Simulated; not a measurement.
System: interstitial As in silicon with all lengths changed by -1 % (charge state +1). These are PBE, PAW (plane waves to 420 eV) values and carry that method's errors.

Input file:

Input:
```yaml
crystal:
  lattice:
    - [10.8306, 0.0, 0.0]
    - [0.0, 10.8306, 0.0]
    - [0.0, 0.0, 10.8306]
  atoms:
    - { symbol: Si, position: [-0.0798222, -0.0781388, 0.189691] }
    - { symbol: Si, position: [-0.0004922, -0.0000531, 0.7494667] }
    - { symbol: Si, position: [-0.0004317, 0.4999534, 0.2496785] }
    - { symbol: Si, position: [-0.0008253, 0.5001503, 0.7500185] }
    - { symbol: Si, position: [0.4993912, 0.0000775, 0.2497292] }
    - { symbol: Si, position: [0.4995892, -0.0003377, 0.7500353] }
    - { symbol: Si, position: [0.5007155, 0.5011816, 0.2494001] }
    - { symbol: Si, position: [0.4992905, 0.4998746, 0.7505009] }
    - { symbol: Si, position: [0.1255183, 0.3762353, 0.1251505] }
    - { symbol: Si, position: [0.1245819, 0.3762332, 0.6264242] }
    - { symbol: Si, position: [0.1399329, 0.861807, 0.1148092] }
    - { symbol: Si, position: [0.1242021, 0.8749966, 0.6250775] }
    - { symbol: Si, position: [0.6246647, 0.3747831, 0.1251575] }
    - { symbol: Si, position: [0.6252895, 0.3747639, 0.626042] }
    - { symbol: Si, position: [0.6227447, 0.8739035, 0.1250492] }
    - { symbol: Si, position: [0.6240008, 0.8750851, 0.6251576] }
    - { symbol: Si, position: [-0.0005257, 0.2530268, -0.0039859] }
    - { symbol: Si, position: [-0.0022146, 0.2536661, 0.5027835] }
    - { symbol: Si, position: [-0.0020327, 0.746478, -0.003953] }
    - { symbol: Si, position: [0.0005234, 0.7482172, 0.5010215] }
    - { symbol: Si, position: [0.4998469, 0.2500982, -0.0001747] }
    - { symbol: Si, position: [0.5010851, 0.2498413, 0.5018043] }
    - { symbol: Si, position: [0.4988242, 0.749463, -0.0002581] }
    - { symbol: Si, position: [0.4987655, 0.7503395, 0.5007916] }
    - { symbol: Si, position: [0.1426583, 0.1488191, 0.3944651] }
    - { symbol: Si, position: [0.1241755, 0.124777, 0.8740275] }
    - { symbol: Si, position: [0.1243248, 0.6247135, 0.3745689] }
    - { symbol: Si, position: [0.1252827, 0.6238535, 0.873534] }
    - { symbol: Si, position: [0.6243575, 0.1250172, 0.374356] }
    - { symbol: Si, position: [0.6233248, 0.125706, 0.8736131] }
    - { symbol: Si, position: [0.6216548, 0.622207, 0.3784958] }
    - { symbol: Si, position: [0.6243693, 0.6248178, 0.8751658] }
    - { symbol: Si, position: [0.2526178, -0.0000743, -0.0039254] }
    - { symbol: Si, position: [0.2532157, -0.0017008, 0.5029586] }
    - { symbol: Si, position: [0.2495929, 0.5003658, -0.0001727] }
    - { symbol: Si, position: [0.2492853, 0.5015889, 0.5018019] }
    - { symbol: Si, position: [0.7461249, -0.0014061, -0.0038078] }
    - { symbol: Si, position: [0.7477306, 0.0010806, 0.5008741] }
    - { symbol: Si, position: [0.74897, 0.4994523, -0.0002807] }
    - { symbol: Si, position: [0.7497344, 0.4993253, 0.5007447] }
    - { symbol: Si, position: [0.3811094, 0.3816622, 0.3808249] }
    - { symbol: Si, position: [0.3743315, 0.3748164, 0.8753176] }
    - { symbol: Si, position: [0.3747456, 0.875052, 0.3744526] }
    - { symbol: Si, position: [0.375498, 0.8739056, 0.8734417] }
    - { symbol: Si, position: [0.874534, 0.3752341, 0.3743722] }
    - { symbol: Si, position: [0.8734106, 0.3759728, 0.873562] }
    - { symbol: Si, position: [0.8631757, 0.8637093, 0.3848895] }
    - { symbol: Si, position: [0.8740432, 0.8745656, 0.8728184] }
    - { symbol: Si, position: [0.2644408, 0.2615644, 0.2509626] }
    - { symbol: Si, position: [0.2494426, 0.2498791, 0.7502189] }
    - { symbol: Si, position: [0.2502259, 0.7490748, 0.2511679] }
    - { symbol: Si, position: [0.2490387, 0.75023, 0.7497593] }
    - { symbol: Si, position: [0.7487234, 0.2505427, 0.250933] }
    - { symbol: Si, position: [0.7495967, 0.2494112, 0.7498749] }
    - { symbol: Si, position: [0.7417975, 0.7423117, 0.2511003] }
    - { symbol: Si, position: [0.7488319, 0.7494176, 0.7490654] }
    - { symbol: Si, position: [0.3757143, 0.1260846, 0.1250897] }
    - { symbol: Si, position: [0.3758007, 0.1249822, 0.6264872] }
    - { symbol: Si, position: [0.3743682, 0.6250952, 0.1250886] }
    - { symbol: Si, position: [0.3742915, 0.6257463, 0.625982] }
    - { symbol: Si, position: [0.8679067, 0.1327206, 0.1129415] }
    - { symbol: Si, position: [0.8746245, 0.1247203, 0.6250253] }
    - { symbol: Si, position: [0.8734022, 0.6232082, 0.1250991] }
    - { symbol: Si, position: [0.8745782, 0.6244744, 0.625147] }
    - { symbol: As, position: [0.0754973, 0.0618525, 0.2071807] }
  symmetry: { detect: false }
basis:
  ecutwfc: 420
  ecutrho_ratio: 4
  xc_grid: 2
kpoints:
  mp_grid: { grid: [2, 2, 2], shift: [0.5, 0.5, 0.5] }
hamiltonian:
  xc: pbe
  dispersion: none
  pseudopotentials: { kind: paw }
total_charge: 1
scf:
  occupations: { method: fermi_dirac, width: 0.01 }
  n_extra_bands: 14
  lower_state_search: "off"
relax:
  f_tol: 0.025
  max_steps: 70
  adjacent_minimum: "off"
  escape_saddle: false
output:
  forces: true
```

What the program printed (shortened: later set-up and iteration lines, positions, band rows cut):

```
Relaxation: its limit of steps is 70 (relax.max_steps)
WARN dft: RAYON_NUM_THREADS=4 ignored (pool sized by the plan → 4); use --threads N
Pseudopotentials: kind: paw
Pseudopotential: Si, paw, valence charge 4
Pseudopotential: As, paw, valence charge 15
Functional definition: PBE
Crystal: 65 atoms, lattice volume = 1270.450 Å³
Basis set: ecut = 420 eV, 24837 PW (Γ), exchange–correlation on 150×150×150 points (8 copies of the dense FFT grid, shifted against one another)
Bands: 149, of which v1, the nominal top of the filled ones, is band 135 counted from 1 (134 counted from 0)
Symmetry: 1 space group operations
k-points: 4 of 8 (time reversal used)
Initial density: superposition of atomic densities (neutral atoms scaled as one to the charged cell's electrons …
Initial wavefunctions: pseudopotential atomic-orbital guess
Eigensolver: davidson
Functional: x = pbe(κ = 0.804, μ = 0.2195149727645171), c = pbe(β = 0.06672455060314922)
SCF iter   1: F=—  HF=-45550.453411 eV  |F-HF|=—  |Δ(HF+E_count)|=         —  Δρ=2.84e-3  dr2=2.36e-1  ethr=1.77e-3  ⟨swp⟩=7.5  Hψ=3077  notcnv=0  defer=4
all-band conjugate gradients solve this SCF's bands
preconditioner: auto → Resta (q_TF=auto, 2.108 Å⁻¹)
SCF iter   2: F=—  HF=-45550.413366 eV  |F-HF|=—  |Δ(HF+E_count)|=   4.00e-2  Δρ=1.48e-3  dr2=4.57e-2  ethr=8.73e-5  ⟨swp⟩=3.0  Hψ=1310  notcnv=0  defer=31
SCF iter   3: F=—  HF=-45550.403374 eV  |F-HF|=—  |Δ(HF+E_count)|=   9.99e-3  Δρ=4.65e-4  dr2=4.07e-3  ethr=1.69e-5  ⟨swp⟩=3.0  Hψ=1155  notcnv=0  defer=31
SCF iter   4: F=—  HF=-45550.401575 eV  |F-HF|=—  |Δ(HF+E_count)|=   1.80e-3  Δρ=1.46e-4  dr2=4.95e-4  ethr=1.51e-6  ⟨swp⟩=2.5  Hψ=1140  notcnv=0  defer=31
SCF iter   5: F=—  HF=-45550.401658 eV  |F-HF|=—  |Δ(HF+E_count)|=   8.26e-5  Δρ=5.85e-5  dr2=5.83e-5  ethr=1.83e-7  ⟨swp⟩=2.0  Hψ=1115  notcnv=0  defer=31
SCF iter   6: F=-45550.401703 eV  HF=-45550.401701 eV  |F-HF|=2.10e-6  |Δ(HF+E_count)|=   4.37e-5  Δρ=1.30e-5  dr2=4.49e-6  ethr=5.79e-9  ⟨swp⟩=5.0  Hψ=2224  notcnv=0
SCF 1 converged in 6 iterations: F = -45550.401703 eV  dr2 = 4.49e-6
relax step   1: F+E_penalty+E_count = -45550.40170341 eV  Δ(F+E_penalty+E_count) = +0.000e0 eV  max|allowed force component| = 1.141e0 eV/Å  Δτ_max = 0.0000 Å  (6 SCF iters, dr2 threshold 1.56e-5 eV, accepted)
density extrapolation: transplant  |δρ|_rms = 4.205e-2 e/Å³  SAD shift = 9.980e-2 e/Å³
SCF 2 converged in 5 iterations: F = -45550.636132 eV  dr2 = 9.92e-6
relax step   2: F+E_penalty+E_count = -45550.63613172 eV  Δ(F+E_penalty+E_count) = -2.344e-1 eV  max|allowed force component| = 5.379e-1 eV/Å  Δτ_max = 0.1275 Å  (5 SCF iters, dr2 threshold 8.13e-5 eV, accepted)
density extrapolation: transplant  |δρ|_rms = 4.201e-2 e/Å³  SAD shift = 7.422e-2 e/Å³
SCF 3 converged in 5 iterations: F = -45550.714875 eV  dr2 = 9.36e-6
relax step   3: F+E_penalty+E_count = -45550.71487489 eV  Δ(F+E_penalty+E_count) = -7.874e-2 eV  max|allowed force component| = 2.162e-1 eV/Å  Δτ_max = 0.1890 Å  (5 SCF iters, dr2 threshold 1.81e-5 eV, accepted)
density extrapolation: transplant  |δρ|_rms = 4.191e-2 e/Å³  SAD shift = 3.362e-2 e/Å³
SCF 4 converged in 5 iterations: F = -45550.714552 eV  dr2 = 2.56e-6
relax step   4: F+E_penalty+E_count = -45550.71455244 eV  Δ(F+E_penalty+E_count) = +3.225e-4 eV  max|allowed force component| = 3.063e-1 eV/Å  Δτ_max = 0.0739 Å  (5 SCF iters, dr2 threshold 7.56e-6 eV, rejected (line search))
density extrapolation: transplant  |δρ|_rms = 4.190e-2 e/Å³  SAD shift = 1.976e-2 e/Å³
SCF 5 converged in 7 iterations: F = -45550.736658 eV  dr2 = 1.50e-8
relax step   5: F+E_penalty+E_count = -45550.73665783 eV  Δ(F+E_penalty+E_count) = -2.178e-2 eV  max|allowed force component| = 5.216e-2 eV/Å  Δτ_max = 0.0370 Å  (7 SCF iters, accepted)
density extrapolation: transplant  |δρ|_rms = 4.190e-2 e/Å³  SAD shift = 4.248e-3 e/Å³
SCF 6 converged in 5 iterations: F = -45550.737889 eV  dr2 = 4.72e-8
relax step   6: F+E_penalty+E_count = -45550.73788908 eV  Δ(F+E_penalty+E_count) = -1.231e-3 eV  max|allowed force component| = 1.713e-2 eV/Å  Δτ_max = 0.0087 Å  (5 SCF iters, accepted)
SCF converged after 5 iterations
Stability not checked (too_few_readings)
Free energy (F): -45550.737889 eV
Harris-Foulkes:  -45550.737889 eV  (|F-HF|=3.45e-8)
Internal energy: -45550.737889 eV  (E = F + TS)
E sigma→0 (E₀):  -45550.737889 eV
Fermi energy:    6.664474 eV
--- Per-component energies (eV) ---
  E_band       = 71.547033
  E_kinetic    = 2698.728180
  E_local      = -4742.788213  (includes V_loc(G=0)·N_el)
  E_nonlocal   = 996.718337
  E_hartree    = 2059.770470
  E_xc         = -3613.773779
  E_vxc        = -3074.165184  (∫ρ·V_xc dr)
  E_paw        = -34653.935631  (= ΣΔE_a)
  E_vpaw       = 73.520868  (= ΣTr[D̂ρ^β])
  E_aug_tail   = 0.000398  (compensation charges beyond the density's cutoff)
  E_ewald      = -8295.457651
  E_smearing   = -0.000000  (= −TS)
  E_closure    = -0.000000  (closes the sum)
  E_deformation_potential = 12.942425  (in the stress; not in F)
  Σ components = -45550.737889   (vs F -45550.737889, Δ=0.00e0)
  [band-id]    e_kinetic+e_local+e_nonlocal+2·e_hartree+e_vxc+e_vpaw+e_augmentation_tail = 71.555326   (vs E_band 71.547033, Δ=8.29e-3)
--- Forces (eV/Å), atoms counted from 1 ---
  atom   1  Si    -0.00620259    -0.00645724    -0.00242908
  atom   2  Si     0.00035506    -0.00001381    -0.00009461
  atom   3  Si    -0.00051337    -0.00090911    -0.00170430
  atom   4  Si    -0.00103529    -0.00139784     0.00227564
  atom   5  Si     0.00233359    -0.00036819    -0.00006061
  atom   6  Si    -0.00184505    -0.00061580     0.00047688
  atom   7  Si     0.00218297     0.00253716     0.00286776
  atom   8  Si    -0.00031961     0.00074416    -0.00180827
  atom   9  Si     0.00282613     0.00243527    -0.00077651
  atom  10  Si     0.00216311     0.00061952    -0.00255555
  atom  11  Si    -0.00521935    -0.01232631     0.00265114
  atom  12  Si    -0.00049690    -0.00228697    -0.00000256
  atom  13  Si     0.00120530    -0.00107223    -0.00306096
  atom  14  Si     0.00289925    -0.00331768     0.00340717
  atom  15  Si     0.00272790    -0.00772630     0.00088392
  atom  16  Si     0.00276102    -0.00291551    -0.00267970
  atom  17  Si    -0.00254100     0.00339149    -0.00539314
  atom  18  Si    -0.00083779     0.00184394     0.00059342
  atom  19  Si    -0.00416583     0.00073526    -0.00806049
  atom  20  Si     0.00180076     0.00096177     0.00030323
  atom  21  Si     0.00373690    -0.00281432    -0.00096692
  atom  22  Si    -0.00040851     0.00661564    -0.00186377
  atom  23  Si     0.00195462     0.00298277    -0.00114494
  atom  24  Si    -0.00060051    -0.00516049     0.00096521
  atom  25  Si    -0.00438399     0.00249223     0.01712811
  atom  26  Si     0.00135613     0.00160841    -0.00054836
  atom  27  Si    -0.00069428    -0.00086880     0.00138883
  atom  28  Si     0.00431225     0.00117717     0.00040147
  atom  29  Si    -0.00360917     0.00173524     0.00365078
  atom  30  Si     0.00180157     0.00365241    -0.00209605
  atom  31  Si     0.00782540     0.00701183     0.00327750
  atom  32  Si     0.00002764     0.00053283     0.00073462
  atom  33  Si     0.00416190     0.00001321    -0.00413198
  atom  34  Si     0.00328459    -0.00315982     0.00142267
  atom  35  Si    -0.00153058     0.00101099    -0.00389029
  atom  36  Si     0.00376638    -0.00171694    -0.00218941
  atom  37  Si    -0.00048611    -0.00596977    -0.00141198
  atom  38  Si    -0.00101499    -0.00102158    -0.00056204
  atom  39  Si     0.00481819     0.00416890    -0.00146967
  atom  40  Si    -0.00571804    -0.00076944     0.00191493
  atom  41  Si    -0.00274728    -0.00302957    -0.00307671
  atom  42  Si     0.00036301    -0.00134470     0.00342020
  atom  43  Si     0.00426210    -0.00275409     0.00427575
  atom  44  Si    -0.00320432    -0.00598445     0.00242179
  atom  45  Si    -0.00134564     0.00276089     0.00275447
  atom  46  Si    -0.00619099    -0.00496368     0.00262225
  atom  47  Si     0.00113738    -0.00204856     0.00365960
  atom  48  Si    -0.00276471    -0.00018641    -0.00506148
  atom  49  Si     0.00781767     0.00364865     0.00205640
  atom  50  Si     0.00077763     0.00185611    -0.00072256
  atom  51  Si     0.00112282     0.00057823     0.00225767
  atom  52  Si    -0.00053289     0.00151690    -0.00015850
  atom  53  Si    -0.00351642     0.00202883     0.00255662
  atom  54  Si     0.00168969     0.00109790    -0.00039631
  atom  55  Si     0.00000019     0.00201574    -0.00683290
  atom  56  Si    -0.00100196    -0.00370833     0.00111773
  atom  57  Si     0.00429507     0.00385058    -0.00258598
  atom  58  Si     0.00137755     0.00278015    -0.00415830
  atom  59  Si    -0.00175198     0.00180181    -0.00330370
  atom  60  Si    -0.00356694     0.00168026     0.00407988
  atom  61  Si    -0.00876841    -0.00137012     0.00077342
  atom  62  Si    -0.00371289    -0.00045391     0.00033818
  atom  63  Si    -0.00642304     0.00717527     0.00397824
  atom  64  Si    -0.00222486     0.00197890    -0.00400127
  atom  65  As     0.00822484     0.00569366    -0.00143455
  max |Σ_I F_I| component: 2.20e-5 eV/Å
--- Band table ---
  band table: none
--- Relaxed structure (6 steps of the walk, 5 accepted, 0 SCFs on fresh bases) ---
  F+E_penalty+E_count = -45550.73788908 eV   max|allowed force component| = 1.713e-2 eV/Å
```
